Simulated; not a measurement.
Consider this model of amorphous Si40O50N20 on silicon (001). Atoms 1 to 72 are the crystal's; the lateral cell is the crystal's, and c was relaxed.

```yaml
crystal:
  lattice:
    - [10.94000, 0.00000, 0.00000]
    - [0.00000, 10.94000, 0.00000]
    - [0.00000, 0.00000, 25.13375]
  atoms:
    - { symbol: Si, position: [0.15088, 0.18321, 0.01846] }
    - { symbol: Si, position: [0.32899, 0.31356, 0.01557] }
    - { symbol: Si, position: [0.09331, 0.65251, 0.99734] }
    - { symbol: Si, position: [0.40137, 0.92272, 0.00386] }
    - { symbol: Si, position: [0.55895, 0.07623, 0.99795] }
    - { symbol: Si, position: [0.90038, 0.38419, 0.99283] }
    - { symbol: Si, position: [0.65897, 0.64171, 0.01195] }
    - { symbol: Si, position: [0.85599, 0.87048, 0.01904] }
    - { symbol: Si, position: [0.97775, 0.24995, 0.06215] }
    - { symbol: Si, position: [0.24721, 0.01026, 0.05784] }
    - { symbol: Si, position: [0.00052, 0.75423, 0.06761] }
    - { symbol: Si, position: [0.23865, 0.47481, 0.05960] }
    - { symbol: Si, position: [0.50219, 0.23673, 0.05558] }
    - { symbol: Si, position: [0.71819, 0.00164, 0.05733] }
    - { symbol: Si, position: [0.49222, 0.75348, 0.05109] }
    - { symbol: Si, position: [0.77960, 0.50131, 0.05937] }
    - { symbol: Si, position: [0.10616, 0.37111, 0.11792] }
    - { symbol: Si, position: [0.37266, 0.12506, 0.11546] }
    - { symbol: Si, position: [0.12778, 0.88366, 0.11449] }
    - { symbol: Si, position: [0.36290, 0.62296, 0.10425] }
    - { symbol: Si, position: [0.63143, 0.37291, 0.10572] }
    - { symbol: Si, position: [0.85840, 0.11780, 0.11200] }
    - { symbol: Si, position: [0.60931, 0.86931, 0.11390] }
    - { symbol: Si, position: [0.87983, 0.62654, 0.12092] }
    - { symbol: Si, position: [0.99199, 0.99948, 0.16685] }
    - { symbol: Si, position: [0.23939, 0.24569, 0.16832] }
    - { symbol: Si, position: [0.99940, 0.50040, 0.17507] }
    - { symbol: Si, position: [0.25035, 0.74838, 0.16623] }
    - { symbol: Si, position: [0.49208, 0.99519, 0.16990] }
    - { symbol: Si, position: [0.74268, 0.24700, 0.16693] }
    - { symbol: Si, position: [0.49510, 0.49742, 0.15730] }
    - { symbol: Si, position: [0.74519, 0.75311, 0.16823] }
    - { symbol: Si, position: [0.11968, 0.11566, 0.22366] }
    - { symbol: Si, position: [0.37328, 0.37469, 0.21556] }
    - { symbol: Si, position: [0.12764, 0.62791, 0.22526] }
    - { symbol: Si, position: [0.37076, 0.86906, 0.22411] }
    - { symbol: Si, position: [0.62294, 0.11645, 0.22213] }
    - { symbol: Si, position: [0.87000, 0.36869, 0.22290] }
    - { symbol: Si, position: [0.61646, 0.62040, 0.21533] }
    - { symbol: Si, position: [0.87182, 0.87748, 0.22359] }
    - { symbol: Si, position: [0.99328, 0.23880, 0.27665] }
    - { symbol: Si, position: [0.24282, 0.98703, 0.28025] }
    - { symbol: Si, position: [0.99744, 0.75331, 0.27791] }
    - { symbol: Si, position: [0.26010, 0.49947, 0.27498] }
    - { symbol: Si, position: [0.49080, 0.24280, 0.26968] }
    - { symbol: Si, position: [0.74833, 0.99712, 0.28136] }
    - { symbol: Si, position: [0.50296, 0.74458, 0.27438] }
    - { symbol: Si, position: [0.73638, 0.49593, 0.27038] }
    - { symbol: Si, position: [0.13189, 0.36395, 0.32254] }
    - { symbol: Si, position: [0.37473, 0.12016, 0.32834] }
    - { symbol: Si, position: [0.12236, 0.86278, 0.33990] }
    - { symbol: Si, position: [0.38763, 0.62192, 0.33115] }
    - { symbol: Si, position: [0.61632, 0.36466, 0.32183] }
    - { symbol: Si, position: [0.86770, 0.12599, 0.33736] }
    - { symbol: Si, position: [0.62523, 0.86023, 0.33412] }
    - { symbol: Si, position: [0.85847, 0.62587, 0.32337] }
    - { symbol: Si, position: [0.99206, 0.99866, 0.39268] }
    - { symbol: Si, position: [0.24869, 0.24504, 0.38208] }
    - { symbol: Si, position: [0.00332, 0.50184, 0.36229] }
    - { symbol: Si, position: [0.27569, 0.74082, 0.39216] }
    - { symbol: Si, position: [0.50112, 0.99379, 0.38458] }
    - { symbol: Si, position: [0.75720, 0.28382, 0.38154] }
    - { symbol: Si, position: [0.51032, 0.48789, 0.38126] }
    - { symbol: Si, position: [0.74430, 0.72886, 0.39303] }
    - { symbol: Si, position: [0.14569, 0.10819, 0.43949] }
    - { symbol: Si, position: [0.38602, 0.35853, 0.43410] }
    - { symbol: Si, position: [0.08542, 0.60844, 0.43238] }
    - { symbol: Si, position: [0.35424, 0.90554, 0.44036] }
    - { symbol: Si, position: [0.62345, 0.19930, 0.44574] }
    - { symbol: Si, position: [0.89099, 0.43709, 0.43497] }
    - { symbol: Si, position: [0.68946, 0.53340, 0.43372] }
    - { symbol: Si, position: [0.90434, 0.83074, 0.44037] }
    - { symbol: Si, position: [0.86820, 0.11446, 0.81402] }
    - { symbol: Si, position: [0.30230, 0.91775, 0.66237] }
    - { symbol: Si, position: [0.39970, 0.68678, 0.85158] }
    - { symbol: Si, position: [0.18735, 0.71891, 0.59961] }
    - { symbol: Si, position: [0.96178, 0.87062, 0.76901] }
    - { symbol: Si, position: [0.22022, 0.84409, 0.92133] }
    - { symbol: Si, position: [0.99193, 0.26191, 0.51850] }
    - { symbol: Si, position: [0.95822, 0.94623, 0.91001] }
    - { symbol: Si, position: [0.63903, 0.40021, 0.72536] }
    - { symbol: Si, position: [0.34067, 0.67809, 0.69886] }
    - { symbol: Si, position: [0.36275, 0.48088, 0.77979] }
    - { symbol: Si, position: [0.12591, 0.37099, 0.95704] }
    - { symbol: Si, position: [0.41596, 0.12288, 0.61380] }
    - { symbol: Si, position: [0.67060, 0.19724, 0.77860] }
    - { symbol: Si, position: [0.59500, 0.35918, 0.62024] }
    - { symbol: Si, position: [0.03988, 0.52296, 0.54298] }
    - { symbol: Si, position: [0.70911, 0.47994, 0.91780] }
    - { symbol: Si, position: [0.29566, 0.56536, 0.50335] }
    - { symbol: Si, position: [0.53550, 0.84674, 0.81865] }
    - { symbol: Si, position: [0.55308, 0.99013, 0.70723] }
    - { symbol: Si, position: [0.91297, 0.56174, 0.83385] }
    - { symbol: Si, position: [0.42093, 0.88360, 0.55948] }
    - { symbol: Si, position: [0.28821, 0.31036, 0.88564] }
    - { symbol: Si, position: [0.92273, 0.76205, 0.56264] }
    - { symbol: Si, position: [0.01477, 0.30977, 0.63030] }
    - { symbol: Si, position: [0.16216, 0.15498, 0.65311] }
    - { symbol: Si, position: [0.67033, 0.79309, 0.71762] }
    - { symbol: Si, position: [0.08514, 0.68473, 0.71427] }
    - { symbol: Si, position: [0.77814, 0.96161, 0.62819] }
    - { symbol: Si, position: [0.55951, 0.51774, 0.54749] }
    - { symbol: Si, position: [0.16295, 0.35788, 0.72328] }
    - { symbol: Si, position: [0.64908, 0.73844, 0.60694] }
    - { symbol: Si, position: [0.86110, 0.69818, 0.92773] }
    - { symbol: Si, position: [0.02143, 0.36451, 0.83361] }
    - { symbol: Si, position: [0.15763, 0.70197, 0.81035] }
    - { symbol: Si, position: [0.49683, 0.11760, 0.87421] }
    - { symbol: Si, position: [0.52402, 0.37066, 0.83076] }
    - { symbol: Si, position: [0.79257, 0.74245, 0.79135] }
    - { symbol: Si, position: [0.75558, 0.18552, 0.56007] }
    - { symbol: Si, position: [0.03506, 0.90756, 0.64969] }
    - { symbol: O, position: [0.42567, 0.03422, 0.56133] }
    - { symbol: O, position: [0.10026, 0.39002, 0.77939] }
    - { symbol: O, position: [0.28154, 0.18706, 0.61571] }
    - { symbol: O, position: [0.09128, 0.83998, 0.80115] }
    - { symbol: O, position: [0.08013, 0.40874, 0.67348] }
    - { symbol: O, position: [0.62888, 0.48305, 0.49218] }
    - { symbol: O, position: [0.71299, 0.05922, 0.59040] }
    - { symbol: O, position: [0.89508, 0.05042, 0.87325] }
    - { symbol: O, position: [0.89686, 0.81556, 0.89123] }
    - { symbol: O, position: [0.48585, 0.25746, 0.45679] }
    - { symbol: O, position: [0.90271, 0.30832, 0.47113] }
    - { symbol: O, position: [0.31222, 0.41952, 0.48666] }
    - { symbol: O, position: [0.55390, 0.83486, 0.58242] }
    - { symbol: O, position: [0.93373, 0.01929, 0.77071] }
    - { symbol: O, position: [0.10509, 0.18169, 0.49493] }
    - { symbol: O, position: [0.18950, 0.74797, 0.96837] }
    - { symbol: O, position: [0.88256, 0.82730, 0.50740] }
    - { symbol: O, position: [0.78115, 0.36694, 0.94786] }
    - { symbol: O, position: [0.67926, 0.79282, 0.83238] }
    - { symbol: O, position: [0.51290, 0.98255, 0.84662] }
    - { symbol: O, position: [0.72910, 0.30661, 0.59721] }
    - { symbol: O, position: [0.65777, 0.61935, 0.57110] }
    - { symbol: O, position: [0.30951, 0.82871, 0.71408] }
    - { symbol: O, position: [0.60329, 0.05772, 0.42517] }
    - { symbol: O, position: [0.79223, 0.81206, 0.60000] }
    - { symbol: O, position: [0.92960, 0.61357, 0.56841] }
    - { symbol: O, position: [0.02982, 0.74878, 0.43675] }
    - { symbol: O, position: [0.42936, 0.59230, 0.53370] }
    - { symbol: O, position: [0.61577, 0.43472, 0.87291] }
    - { symbol: O, position: [0.51203, 0.23342, 0.61545] }
    - { symbol: O, position: [0.90321, 0.16850, 0.55272] }
    - { symbol: O, position: [0.10809, 0.93870, 0.90812] }
    - { symbol: O, position: [0.35505, 0.17010, 0.88041] }
    - { symbol: O, position: [0.05404, 0.62302, 0.84406] }
    - { symbol: O, position: [0.56581, 0.11344, 0.93308] }
    - { symbol: O, position: [0.24644, 0.00364, 0.45864] }
    - { symbol: O, position: [0.34831, 0.90705, 0.94031] }
    - { symbol: O, position: [0.59297, 0.11865, 0.73354] }
    - { symbol: O, position: [0.77087, 0.75144, 0.97943] }
    - { symbol: O, position: [0.97987, 0.64218, 0.95541] }
    - { symbol: O, position: [0.25061, 0.76759, 0.86455] }
    - { symbol: O, position: [0.68077, 0.18839, 0.50569] }
    - { symbol: O, position: [0.18445, 0.21122, 0.71419] }
    - { symbol: O, position: [0.91868, 0.99876, 0.63887] }
    - { symbol: O, position: [0.93713, 0.24571, 0.81842] }
    - { symbol: O, position: [0.91898, 0.95794, 0.97240] }
    - { symbol: O, position: [0.40535, 0.84547, 0.49744] }
    - { symbol: O, position: [0.62411, 0.56387, 0.95791] }
    - { symbol: O, position: [0.64084, 0.69372, 0.66878] }
    - { symbol: O, position: [0.29457, 0.42756, 0.72626] }
    - { symbol: N, position: [0.30983, 0.82602, 0.60280] }
    - { symbol: N, position: [0.03080, 0.37286, 0.56607] }
    - { symbol: N, position: [0.05189, 0.81128, 0.59510] }
    - { symbol: N, position: [0.56919, 0.21986, 0.83118] }
    - { symbol: N, position: [0.99826, 0.81782, 0.70445] }
    - { symbol: N, position: [0.18780, 0.66056, 0.66462] }
    - { symbol: N, position: [0.29591, 0.35482, 0.95024] }
    - { symbol: N, position: [0.36709, 0.39108, 0.83733] }
    - { symbol: N, position: [0.81185, 0.58157, 0.88929] }
    - { symbol: N, position: [0.68708, 0.92776, 0.67901] }
    - { symbol: N, position: [0.14705, 0.50804, 0.00325] }
    - { symbol: N, position: [0.24057, 0.63519, 0.44525] }
    - { symbol: N, position: [0.52182, 0.44941, 0.76934] }
    - { symbol: N, position: [0.01162, 0.51518, 0.47696] }
    - { symbol: N, position: [0.12668, 0.34348, 0.88461] }
    - { symbol: N, position: [0.54766, 0.86536, 0.74972] }
    - { symbol: N, position: [0.16253, 0.99615, 0.65937] }
    - { symbol: N, position: [0.42678, 0.01732, 0.66645] }
    - { symbol: N, position: [0.30467, 0.63056, 0.79238] }
    - { symbol: N, position: [0.18232, 0.60030, 0.55246] }
```

Computed with PBE, scalar-relativistic without spin-orbit coupling (plane waves to 420 eV, PAW).

The film was packed at random, melted and quenched on the CHGNet potential while the crystal's atoms were held, annealed with the faces free, and all was then relaxed with DFT. O and N atoms were pushed apart under 1.9 Å during the dynamics, to hinder bonds among them. The hot cell started wider than the set density and was brought back towards it in steps. It is the lowest in DFT energy of 8 quenches. It is a model cell: composition and starting density were chosen by hand. No dispersion term was used.

Cut-offs for bonds: Si-Si 2.60 Å, Si-O 2.04 Å, Si-N 2.08 Å, O-O 1.58 Å, O-N 1.64 Å, N-N 1.70 Å. Two cations that share two anions don't count as bonded, nor two that share one unless they lie closer than Si-Si 2.38 Å.

### Question
Which bonds join crystal and film, and how many per nm² of interface (two interfaces a cell)?

### Answer
Si-O: 24 (10.0 per nm²), Si-N: 7 (2.9 per nm²), Si-Si: 1 (0.4 per nm²).

### Question
Give the coordination and bond lengths of the film's atoms.

### Answer

```json
{
 "Mean coordination of Si by anions": "3.30 (2 with 1, 7 with 2, 8 with 3, 23 with 4); 17 close contacts or bonds to cations besides",
 "Mean coordination of O": "2.06 (47 with 2, 3 with 3)",
 "Mean coordination of N": "3.00 (20 with 3)",
 "Mean Si-O bond": "1.658 Å (spread 0.052 Å)",
 "Mean Si-N bond": "1.765 Å (spread 0.051 Å)",
 "Mean Si-Si bond": "2.465 Å (spread 0.073 Å)",
 "Bond angle at Si": "mean 108.5°, spread 10.1°",
 "Bond angle at O": "mean 136.2°, spread 16.3°",
 "Bond angle at N": "mean 118.1°, spread 15.0°"
}
```

### Question
How many Si atoms have 0, 1, 2, 3 and 4 or more oxygen neighbours?

### Answer
0: 61, 1: 21, 2: 13, 3: 12, 4: 5.
